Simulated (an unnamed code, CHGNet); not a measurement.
How the lattice parameter a of antifluorite Rb2S moves with the method

No measured value is used here.

```json
[
 {"level (code)": "CHGNet-r²SCAN", "value (Å)": "7.762"},
 {"level (code)": "PBE (unnamed code)", "value (Å)": "7.833"},
 {"level (code)": "PBE-D4 (unnamed code)", "value (Å)": "7.767"},
 {"level (code)": "r²SCAN-D4 (unnamed code)", "value (Å)": "?"},
 {"level (code)": "HSE06 (unnamed code)", "value (Å)": "7.782"}
]
```

**Question.** What belongs in the gaps?

**Answer.** 
- r²SCAN-D4 (unnamed code), value (Å): 7.745

Cutoffs and k meshes differ between the levels. The unnamed code's density-functional and Hartree–Fock values are scalar-relativistic unless marked +SOC, with PAW data made under PBE.

Machine-learned potentials (CHGNet-r²SCAN) are trained on DFT data: a solid inside that data is no test of them.
